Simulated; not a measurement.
The reference is a 16-atom supercell of AlP in the zinc blende structure (space group F-43m, No. 216) at its relaxed geometry.

```
AlP
1.0
    0.00000     5.50776     5.50776
    5.50776     0.00000     5.50776
    5.50776     5.50776     0.00000
P Al
8 8
Cartesian
  1.37694   1.37694   1.37694
  4.13082   4.13082   1.37694
  4.13082   1.37694   4.13082
  6.88469   4.13082   4.13082
  1.37694   4.13082   4.13082
  4.13082   6.88469   4.13082
  4.13082   4.13082   6.88469
  6.88469   6.88469   6.88469
  0.00000   0.00000   0.00000
  2.75388   2.75388   0.00000
  2.75388   0.00000   2.75388
  5.50776   2.75388   2.75388
  0.00000   2.75388   2.75388
  2.75388   5.50776   2.75388
  8.26163   8.26163   5.50776
  5.50776   5.50776   5.50776
```

Computed with PBE/PAW, without spin-orbit coupling.

One neutral defect a cell, atoms relaxed at fixed cell.

One change was made to it. Results:

| quantity | base | after |
|---|---|---|
| largest displacement of a host atom from its site in the perfect cell | – | 0.26 Å |
| pressure | 0.0 GPa | -5.8 GPa |

Name the change that was made.
(A) N on a P site (arrangement A)
(B) Co on a P site (arrangement B)
(C) Co on a P site (arrangement A)

A, N on a P site (arrangement A). For comparison, the largest displacement of a host atom from its site in the perfect cell in the other runs: Co on a P site (arrangement B) gives 0.02 Å; Co on a P site (arrangement A) gives 0.02 Å.

The magnetic state is the one reached from the starting moments; the real material's order can differ, and small cells can't hold many antiferromagnetic ones. In so small a cell the defect repeats every few ångströms: this is an ordered compound, not a dilute defect. Seeded moments were not kept for N on a P site and Co on a P site.
